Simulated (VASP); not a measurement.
## CaO: band gap against strain

CaO (rock salt, Fm-3m, 13.911 Å³/atom and stress up to 0.18 GPa in the relaxed cell, cube axes along x, y and z) under a strain ε along a cube axis (axis z), the other axes held. r2SCAN in VASP (plane waves, PAW), 600 eV, 12×12×12 Γ-centred mesh, Gaussian smearing 0.05 eV; ions are relaxed, or left where forces stay under 0.02 eV/Å, within the symmetry of each cell. Gaps are the smallest on the run's k-mesh, which can miss an edge that lies off it, without spin-orbit coupling; in all rows the valence edge lies at Γ and the conduction edge at about 1.3 Å⁻¹ from Γ.

Here s stands for strain and Eg for gap.

```csv
strain (%),gap (eV)
-3.00,?
-1.50,4.12
-1.00,4.15
-0.50,4.17
0.00,4.19
```

The 4 complete rows are fitted with a straight line, Eg against s. Means: s -0.75000, Eg 4.157. About the means, the sum of products is 0.057500 and the sum of squares of s is 1.2500; the slope is their ratio. Least squares gives Eg = 4.192 + 0.0460·s. Residuals (row less fit): -0.003, 0.004, 0.001, -0.002; standard error 0.004 (degrees of freedom: 2). Over these rows the gap moves by 4.6 ± 0.3 eV per unit strain.

Task: Predict the withheld Eg at s = -3.00 from the fit, and compare with the calculation.

Result: Eg = 4.192 + 0.0460 × (-3.0) = 4.054 eV. The calculation gives 4.05 eV, which the fit meets to the printed digits. The row lies outside the fitted rows, so this is an extrapolation. The scatter of the fitted rows lies at the last printed digit.

Rows are the converged runs of the series near zero and its far end, less any whose ions stayed unrelaxed beside relaxed ones; series whose fitted rows scatter by over a few per cent of the range, as at a crossing or softening among them, aren't shown in this form. Most that stay on the fit to the last digits aren't either.
